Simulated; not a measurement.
The structure below was relaxed with PBE-D3(BJ) (PAW; 420 eV plane waves; no spin-orbit coupling).

Space group P-3m1 (No. 164); a = b = 3.6290 Å, c = 5.2029 Å, α = β = 90.00°, γ = 120.00°

```
atom  site  symmetry       x       y       z
----  ----  --------  ------  ------  ------
Zr      1a      -3m.  0.0000  0.0000  0.0000
Ge      2d       3m.  0.3333  0.6667  0.3619
```

Problem. Write out a cell with all atoms.

Solution. 
```xyz
3
Lattice="3.6290 0.0000 0.0000 -1.8145 3.1428 0.0000 0.0000 0.0000 5.2029" Properties=species:S:1:pos:R:3 pbc="T T T"
Zr     0.0000     0.0000     0.0000
Ge     0.0000     2.0952     1.8830
Ge     1.8145     1.0476     3.3199
```
This is the conventional cell.

This ZrGe2 cell is hypothetical: it was made from ZrSe2 by putting Ge in place of Se and relaxed within the parent's symmetry. Its stability was not tested. No spin polarisation for ZrGe2.
